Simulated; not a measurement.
**SiC, response to strain**

Consider SiC in the zinc blende structure (space group F-43m, No. 216; a = 4.380 Å). Axes: x, y, z lie along the cube axes.

Strains are applied to the cell and any free atomic positions relax; under biaxial strain the out-of-plane vector relaxes too.

Level of theory: PBE, without spin-orbit coupling.

Candidates:
(a) biaxial strain +1.50 %, plane normal [001], relaxed out of plane
(b) biaxial strain −2.50 %, plane normal [001], relaxed out of plane
(c) biaxial strain −1.50 %, plane normal [001], relaxed out of plane
(d) biaxial strain −0.50 %, plane normal [001], relaxed out of plane

Order them by out-of-plane strain, lowest first.

(a) biaxial strain +1.50 %, plane normal [001], relaxed out of plane (-1.01 %), (d) biaxial strain −0.50 %, plane normal [001], relaxed out of plane (+0.33 %), (c) biaxial strain −1.50 %, plane normal [001], relaxed out of plane (+0.98 %), (b) biaxial strain −2.50 %, plane normal [001], relaxed out of plane (+1.62 %)

Stability against distortions was not tested.
